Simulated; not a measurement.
Computed with PBE (plane waves to 420 eV, PAW).

Electrostatic potential energy of an electron, averaged over planes parallel to the surface, in eV from the Fermi level, for a constructed model of the (111) surface of fcc Ag, a layer of Mo in place of the third plane (bottom of the slab: a bare face, its two planes held):

(z (Å), V (eV)): (3.86, 4.38); (4.16, 4.38); (4.45, 4.38); (4.75, 4.38); (5.05, 4.37); (5.34, 4.36); (5.64, 4.33); (5.94, 4.26); (6.23, 4.12); (6.53, 3.82); (6.83, 3.16); (7.12, 1.67); (7.42, -2.22); (7.72, -7.51); (8.02, -11.25); (8.31, -11.76); (8.61, -8.86); (8.91, -3.87); (9.20, 0.28); (9.50, 0.83); (9.80, -2.21); (10.09, -7.34); (10.39, -11.21); (10.69, -11.95); (10.98, -9.24); (11.28, -4.28); (11.58, 0.10); (11.88, 0.92); (12.17, -1.88); (12.47, -7.02); (12.77, -11.05); (13.06, -11.99); (13.36, -9.51); (13.66, -4.70); (13.95, -0.48); (14.25, -0.25); (14.55, -4.41); (14.84, -12.61); (15.14, -19.75); (15.44, -21.46); (15.73, -16.87); (16.03, -8.51); (16.33, -1.87); (16.62, 0.05); (16.92, -2.41); (17.22, -7.38); (17.52, -11.25); (17.81, -12.02); (18.11, -9.39); (18.41, -4.47); (18.70, -0.10); (19.00, 0.72); (19.30, -2.21); (19.59, -7.28); (19.89, -11.13); (20.19, -11.84); (20.48, -9.12); (20.78, -4.12); (21.08, 0.57); (21.38, 2.62); (21.67, 3.46); (21.97, 3.84); (22.27, 4.01); (22.56, 4.10); (22.86, 4.13); (23.16, 4.15); (23.45, 4.16); (23.75, 4.16); (24.05, 4.17); (24.34, 4.17)

Set-up: 6 atoms, 12.1 Å thick at the start with caps and adatoms (thin: gaps and levels are the slab's own); mesh 15x15x1; 0.1 eV smearing; dipole correction on; 2 atoms held, the rest relaxed; symmetry of the start imposed; no spin, no spin-orbit, no U. In PBE it is, or lies within 0.01 eV a 1x1 cell of, the lowest of the 2 structures of its composition computed so far; subsurface sites and larger cells were not tried.

The vacuum level lies 4.17 eV above the Fermi level over the top face and 4.38 eV above it under the bottom face.
